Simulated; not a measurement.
zinc blende BeTe, (111) cell, strained to CdS (held in plane at the lattice of CdS): strain +4.64 and +4.64 % in plane, -1.67 % along the normal after relaxing.

```xyz
6
Lattice="4.1908 0.0000 0.0000 -2.0954 3.6293 0.0000 0.0000 0.0000 9.6464" Properties=species:S:1:pos:R:3 pbc="T T T"
Be     0.0000     0.0000    -0.0193
Te     0.0000     0.0000     2.4309
Be     0.0000     2.4196     3.1962
Te     0.0000     2.4196     5.6463
Be     2.0954     1.2098     6.4116
Te     2.0954     1.2098     8.8618
```

Methods: PBE (plane waves to 420 eV, PAW); PBE with spin-orbit coupling (plane waves to 420 eV, PAW); HSE06 (plane waves to 420 eV, PAW). Geometries and values that name no level are of the first. Values not marked SOC have no spin–orbit coupling. Its k-point mesh 9×9×4, Fermi–Dirac width 0.01 eV. HSE06 ran on meshes of its own (6×6×2); its edges and gaps are taken over the mesh and over extra points off it, mostly where PBE has its edges.

All levels ran on one geometry.

```csv
level,mesh,gap (eV),valence edge over the mean potential (eV),conduction edge (eV)
PBE,9×9×4,1.89,0.64,2.53
HSE06,6×6×2,?,?,?
PBE+SOC,9×9×4,1.69,0.85,2.54
```

Task: What belongs in the gaps?

Result: 
- HSE06, gap (eV): 2.56
- HSE06, valence edge over the mean potential (eV): 0.19
- HSE06, conduction edge (eV): 2.75
